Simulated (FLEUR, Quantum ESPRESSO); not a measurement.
A FLEUR input for a self-consistent single point of SnSe2 (P1, 3 atoms in the cell) (DFT, PBE, all-electron FLAPW (FLEUR), scalar-relativistic valence):

Input of the input generator:

```
scf SnSe2
&input film=f /
0.5000000000 -0.8660254038 0.0000000000
0.5000000000 0.8660254038 0.0000000000
0.0000000000 0.0000000000 1.6115485048
7.1998567657
1.0 1.0 1.0

3
50 -0.0004330000 -0.0046230000 0.0089120000
34 0.3301430000 0.6752630000 0.2459300000
34 0.6702900000 0.3293600000 0.7451590000

&comp jspins=1 /
&kpt div1=7 div2=7 div3=4 gamma=t /
&end /
```

```xml
<?xml version="1.0" encoding="UTF-8" standalone="no"?>
<fleurInput fleurInputVersion="0.39">
   <comment>
      scf SnSe2                                                                                           
   </comment>
   <calculationSetup>
      <cutoffs Kmax="4.3" Gmax="12.9" GmaxXC="12.9" numbands="0"/>
      <scfLoop itmax="100" minDistance="0.00001" maxIterBroyd="15" imix="Anderson" alpha="0.05" precondParam="0.0" spinf="2.0"/>
      <coreElectrons ctail="T" frcor="F" kcrel="0" coretail_lmax="0"/>
      <xcFunctional name="pbe" relativisticCorrections="F"/>
      <magnetism jspins="1"/>
      <soc l_soc="F" theta="0.0" phi="0.0" spav="F"/>
      <expertModes spex="0" secvar="F"/>
      <geometryOptimization l_f="T" forcealpha="1.0" forcemix="BFGS" epsdisp="0.00001" epsforce="0.00001"/>
      <ldaU l_linMix="F" mixParam="0.05" spinf="1.0"/>
   </calculationSetup>
   <cell>
      <bzIntegration valenceElectrons="46.0" mode="hist" fermiSmearingEnergy="0.00183747">
         <kPointListSelection listName="default-1"/>
         <!-- k-points included here -->
         <xi:include xmlns:xi="http://www.w3.org/2001/XInclude" href="kpts.xml"> </xi:include>
      </bzIntegration>
      <!-- symmetry operations included here -->
      <xi:include xmlns:xi="http://www.w3.org/2001/XInclude" href="sym.xml"> </xi:include>
      <bulkLattice scale="1.0">
         <bravaisMatrix>
            <row-1>    3.5999283828499999    -6.2352588628175045     0.0000000000000000</row-1>
            <row-2>    3.5999283828499999     6.2352588628175045     0.0000000000000000</row-2>
            <row-3>    0.0000000000000000     0.0000000000000000    11.6029184055379986</row-3>
         </bravaisMatrix>
      </bulkLattice>
   </cell>
   <atomSpecies>
      <species name="Tin (Sn)" element="Sn" atomicNumber="50">
         <mtSphere radius="2.32" gridPoints="817" logIncrement="0.016"/>
         <atomicCutoffs lmax="10" lnonsphr="8"/>
         <electronConfig flipSpins="F">
            <coreConfig>(1s1/2) (2s1/2) (2p1/2) (2p3/2) (3s1/2) (3p1/2) (3p3/2) (4s1/2) (3d3/2) (3d5/2) (4p1/2) (4p3/2)</coreConfig>
            <valenceConfig>(5s1/2) (4d3/2) (4d5/2) (5p1/2) (5p3/2)</valenceConfig>
            <stateOccupation state="(5p1/2)" spinUp="0.3333333333333" spinDown="0.3333333333333"/>
            <stateOccupation state="(5p3/2)" spinUp="0.6666666666667" spinDown="0.6666666666667"/>
         </electronConfig>
         <energyParameters s="5" p="5" d="5" f="4"/>
         <lo type="SCLO" l="2" n="4" eDeriv="0"/>
      </species>
      <species name="Selenium (Se)" element="Se" atomicNumber="34">
         <mtSphere radius="2.32" gridPoints="817" logIncrement="0.015"/>
         <atomicCutoffs lmax="10" lnonsphr="8"/>
         <electronConfig flipSpins="F">
            <coreConfig>(1s1/2) (2s1/2) (2p1/2) (2p3/2) (3s1/2) (3p1/2) (3p3/2)</coreConfig>
            <valenceConfig>(4s1/2) (3d3/2) (3d5/2) (4p1/2) (4p3/2)</valenceConfig>
            <stateOccupation state="(4p1/2)" spinUp="0.6666666666667" spinDown="0.6666666666667"/>
            <stateOccupation state="(4p3/2)" spinUp="1.3333333333333" spinDown="1.3333333333333"/>
         </electronConfig>
         <energyParameters s="4" p="4" d="3" f="4"/>
         <lo type="HELO" l="2" n="4" eDeriv="0"/>
      </species>
   </atomSpecies>
   <atomGroups>
      <atomGroup species="Tin (Sn)">
         <relPos label="                   1">-.0004330000 -.0046230000 .0089120000</relPos>
         <force calculate="T" relaxXYZ="TTT"/>
      </atomGroup>
      <atomGroup species="Selenium (Se)">
         <relPos label="                   2">.3301430000 -.3247370000 .2459300000</relPos>
         <force calculate="T" relaxXYZ="TTT"/>
      </atomGroup>
      <atomGroup species="Selenium (Se)">
         <relPos label="                   3">-.3297100000 .3293600000 -.2548410000</relPos>
         <force calculate="T" relaxXYZ="TTT"/>
      </atomGroup>
   </atomGroups>
   <output dos="F" band="F" slice="F">
      <checks vchk="F" cdinf="F"/>
      <bandDOS minEnergy="-.5*Htr" maxEnergy="0.5*Htr" sigma="0.015" storeEVData="T"/>
      <vacuumDOS vacdos="F" integ="F" star="F" nstars="0" locx1="0.0" locy1="0.0" locx2="0.0" locy2="0.0" nstm="0" tworkf="0.0"/>
      <unfoldingBand unfoldBand="F" supercellX="1" supercellY="1" supercellZ="1"/>
      <plotting iplot="0" polar="F">
         <plot TwoD="T" vec1="  1.0  0.0  0.0" vec2="  0.0  1.0  0.0" vec3="  0.0  0.0  1.0" zero="  0.0  0.0  0.0" file="plot"/>
      </plotting>
      <chargeDensitySlicing numkpt="0" minEigenval="0.0" maxEigenval="0.0" nnne="0" pallst="F"/>
      <specialOutput eonly="F"/>
      <magneticCircularDichroism mcd="F" energyLo="-10.0" energyUp="0.0"/>
   </output>
  <!-- We include the file relax.xml here to enable relaxations (see documentation) -->
  <xi:include xmlns:xi="http://www.w3.org/2001/XInclude" href="relax.xml"> <xi:fallback/> </xi:include>
</fleurInput>
```

**Question.** Translate this input to Quantum ESPRESSO.

**Answer.** This is the input that was run; spellings and numerical settings could be chosen otherwise.

```fortran
&CONTROL
  calculation = 'scf',
  prefix = 'run',
  outdir = './work',
  pseudo_dir = './',
  verbosity = 'high',
  tprnfor = .true.,
  tstress = .true.,
/
&SYSTEM
  ibrav = 0,
  nat = 3,
  ntyp = 2,
  ecutwfc = 40,
  ecutrho = 320,
  occupations = 'smearing',
  smearing = 'fd',
  degauss = 0.0036749,
/
&ELECTRONS
  conv_thr = 1.0d-10,
  mixing_beta = 0.7,
/
ATOMIC_SPECIES
Sn   118.7100  Sn_pbe_v1.uspp.F.UPF
Se    78.9710  Se_pbe_v1.uspp.F.UPF
ATOMIC_POSITIONS {angstrom}
Sn   -0.0096316800   -0.0138251438    0.0547196800
Se    1.9152984300    1.1387431118    1.5100102000
Se    1.9043332500   -1.1249179680    4.5752762600
K_POINTS {automatic}
7 7 4  0 0 0
CELL_PARAMETERS {bohr}
   3.5999282674    -6.2352590626     0.0000000000
   3.5999282674     6.2352590626     0.0000000000
   0.0000000000     0.0000000000    11.6029184052
```

Basis, cutoffs, solver keys and any potentials are the target program's own. This input uses DFT, PBE, plane waves, SSSP 1.1.2 efficiency (PBE) pseudopotentials.

The starting cell has typed, rounded lattice constants, without a prior relaxation at this level. For this run, on top of that: atoms moved at random.
